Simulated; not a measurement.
Output of an unnamed-code run (abridged):

```
WARN output.stress: scf.convergence.dr2_threshold = 1e-7 eV (the SCF's general default) is looser than the 3e-10 eV advised for a printed stress (1e-10 eV for …
WARN output.stress: scf.exx.energy_threshold = 1e-6 eV is looser than the 3e-8 eV advised for a stress under a hybrid functional (1e-8 eV for each atom of the …
WARN dft: RAYON_NUM_THREADS=1 ignored (pool sized by the plan → 1); use --threads N
Pseudopotentials: kind: paw
Pseudopotential: K, paw, valence charge 9
Pseudopotential: S, paw, valence charge 6
Crystal: 3 atoms, lattice volume = 98.732 Å³
Basis set: ecut = 420.4159175005146 eV, 1917 PW (Γ), exchange–correlation on 72×72×72 points (8 copies of the dense FFT grid, shifted against one another)
Bands: 16, of which v1, the nominal top of the filled ones, is band 12 counted from 1 (11 counted from 0)
Symmetry: 48 space group operations
Space group: Fm-3m (ITA 225), of the structure as read, at distance tolerance 4.6e-5 Å
k-points: 16 of 216
PAW frozen core: K, regenerated for the run's functional, and the local potential with it
PAW frozen core: S, regenerated for the run's functional, and the local potential with it
Initial density: superposition of atomic densities (chi_scale 0.1, normalization cell, long waves kept (reshape's long-wave potential 0.00 eV rms))
Initial wavefunctions: pseudopotential atomic-orbital guess
Eigensolver: davidson
Functional: x = pbe(κ = 0.804, μ = 0.2195149727645171), c = pbe(β = 0.06672455060314922), warm-up for x = pbe(κ = 0.804, μ = 0.2195149727645171) + 0.25 (exact − pbe) at short range (hse, ω = 0.20786987370883472 Å⁻¹), c = pbe(β = [...]
   [... inner SCF lines left out ...]
SCF 1 stopped early in 5 iterations: F = -3980.843531 eV  dr2 = 3.31e-5
Functional: x = pbe(κ = 0.804, μ = 0.2195149727645171) + 0.25 (exact − pbe) at short range (hse, ω = 0.20786987370883472 Å⁻¹), c = pbe(β = 0.06672455060314922); HSE06 as pw.x's `hse` composes it (authors' and Libxc's form: `xc: wpbeh`)
Exchange kernel: α = 0.2500, screened, ω = 0.2079 Å⁻¹, Wigner–Seitz truncation, v(0) = 1046.9299 eV·Å³, q-mesh 6×6×6, nearest image of the exchange supercell L = 31.13 Å, pair-density grid 20×20×20, without the augmentation charges, whose exchange [...]
SCF 2 stopped early in 7 iterations: F = -3983.274898 eV  dr2 = 1.70e-7
hybrid outer 1: dexx = +3.838e-3 eV, tail = 5.01e-6 eV
Exchange kernel: α = 0.2500, screened, ω = 0.2079 Å⁻¹, Wigner–Seitz truncation, v(0) = 1046.9299 eV·Å³, q-mesh 6×6×6, nearest image of the exchange supercell L = 31.13 Å, pair-density grid 20×20×20, without the augmentation charges, whose exchange [...]
SCF 3 converged in 3 iterations: F = -3983.274927 eV  dr2 = 5.79e-9
hybrid outer 2: dexx = +6.907e-8 eV, tail = 1.47e-8 eV, Δε = 1.05e-3 eV (about 6.02e-5 eV left of the loop's levels)
hybrid SCF converged: 2 outer / 10 inner (+5 warm-up), last move |dexx| = 6.91e-8 eV, tail = 1.47e-8 eV
Stability not checked (fock_operator)
Free energy (F): -3983.274927 eV
Frozen-core exchange: fock
Harris-Foulkes:  -3983.274927 eV  (|F-HF|=2.63e-9)
Internal energy: -3983.274927 eV  (E = F + TS)
E sigma→0 (E₀):  -3983.274927 eV
Fermi energy:    3.790588 eV
--- Per-component energies (eV) ---
  E_band       = -261.620642
  E_kinetic    = 616.818155
  E_local      = -1363.727067  (includes V_loc(G=0)·N_el)
  E_nonlocal   = 59.565370
  E_hartree    = 474.763562
  E_xc         = -289.133279
  E_vxc        = -330.283753  (∫ρ·V_xc dr)
  E_exx        = -59.428664  (= α·E_x^exact, valence–valence)
  E_paw        = -2187.674234  (= ΣΔE_a)
  E_vpaw       = -74.662839  (= ΣTr[D̂ρ^β])
  E_aug_tail   = -0.000009  (compensation charges beyond the density's cutoff)
  E_ewald      = -1234.083161
  E_core_change = -0.375603  (= ΣΔE_core)
  E_smearing   = -0.000000  (= −TS)
  E_closure    = 0.000003  (closes the sum)
  Σ components = -3983.274927   (vs F -3983.274927, Δ=-4.55e-13)
--- Forces (eV/Å), atoms counted from 1 ---
  atom   1  K      0.00000000     0.00000000    -0.00000000
   [... zero for the other atoms too ...]
  max |Σ_I F_I| component: 1.39e-17 eV/Å
--- Stress (GPa, compression-positive) ---
        0.737531      -0.000000       0.000000
        0.000000       0.737531       0.000000
        0.000000       0.000000       0.737531
  P = ⅓ Tr σ = 0.7375 GPa (7.375 kbar)
  The stress holds the Pulay correction. Without it, at fixed plane waves, as pw.x and ABINIT print it: P = 0.7257 GPa
--- Band table (eV; the first three rows and the last of 16) ---
  k-point 0: bands = ["-29.3981", "-29.3028", "-11.6467", "-11.6467", "-11.6467", "-11.3843", "-11.3843", "-11.3843", "-8.5343", "1.8810", "1.8810", "1.8810", "5.4852", "8.8055", "8.8055", "10.9613"]
  k-point 1: bands = ["-29.3914", "-29.3089", "-11.6426", "-11.6317", "-11.6317", "-11.4392", "-11.4043", "-11.4043", "-8.4637", "1.7152", "1.9158", "1.9158", "6.0425", "8.8333", "8.8333", "10.3374"]
  k-point 2: bands = ["-29.3733", "-29.3257", "-11.6493", "-11.5891", "-11.5891", "-11.5258", "-11.4571", "-11.4571", "-8.3331", "1.5069", "1.9860", "1.9860", "7.1071", "8.9749", "8.9749", "9.2496"]
  k-point 15: bands = ["-29.3565", "-29.3407", "-11.8902", "-11.7432", "-11.6298", "-11.4397", "-11.3330", "-11.3156", "-8.2133", "1.4942", "1.8908", "2.0843", "6.7277", "8.8498", "9.5025", "10.2476"]
```

The structure:

```
CELL_PARAMETERS angstrom
      0.00000     3.66839     3.66839
      3.66839     0.00000     3.66839
      3.66839     3.66839     0.00000
ATOMIC_POSITIONS crystal
  K  0.75000 0.75000 0.75000
  K  0.25000 0.25000 0.25000
  S  0.00000 0.00000 0.00000
```

Write an input that gives this output.

Other spellings and defaults could give the same log, and not every line can be read from it. The input that was run (DFT, HSE06, plane waves, PAW files made with PBE):

Unnamed-code input:
```yaml
# K2S
crystal:
  lattice:
    - [0.000000, 3.668388, 3.668388]
    - [3.668388, 0.000000, 3.668388]
    - [3.668388, 3.668388, 0.000000]
  atoms:
    - { symbol: K, position: [0.750000, 0.750000, 0.750000] }
    - { symbol: K, position: [0.250000, 0.250000, 0.250000] }
    - { symbol: S, position: [0.000000, 0.000000, 0.000000] }
basis:
  ecutwfc: 30.9 Ry
kpoints:
  mp_grid: { grid: [6, 6, 6] }
hamiltonian:
  xc: hse06
  pseudopotentials: { paw: { folder: ./paw }, kind: paw }
scf:
  occupations: { method: gaussian, width: 0.0007 Ry }
output:
  forces: true
  eigenvalues: true
  stress: true
```

The starting cell comes from a database of computed structures (which also holds hypothetical and non-ambient phases and stackings), without a prior relaxation at this level. Its lattice was rescaled by a random factor within 2.5 % of one. The unnamed code's pressure includes its estimate of the finite-basis (Pulay) stress.

The unnamed code is an electronic-structure program.
